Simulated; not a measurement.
Start from WO3 (space group P4/nmm, No. 129; a = 5.3429 Å, c = 4.0153 Å). Axes: x, y, z lie along a, b, c of the conventional cell.

Method: PBE, no spin-orbit coupling.

Perturbation: an isotropic linear strain of +1.72 %, atoms relaxed at fixed cell.

Task: Predict the stress tensor and what it implies for the stiffness.

Result: Stress of the strained cell less that of the base (GPa, compression positive):
```
  -9.09    0.00    0.00
   0.00   -9.09    0.00
   0.00    0.00   -3.69
```

Then B = −ΔP/(ΔV/V₀) with ΔV/V₀ = 0.0525 gives secant stiffness values (nonlinear terms included at this strain): B (at held cell shape, above the free-shape value) ≈ 139 GPa.

As a check, the harmonic strain energy −½ V₀ Δσ:ε is 17 meV/atom; the computed energy rise is 18 meV/atom.

No phonon test of stability was made.
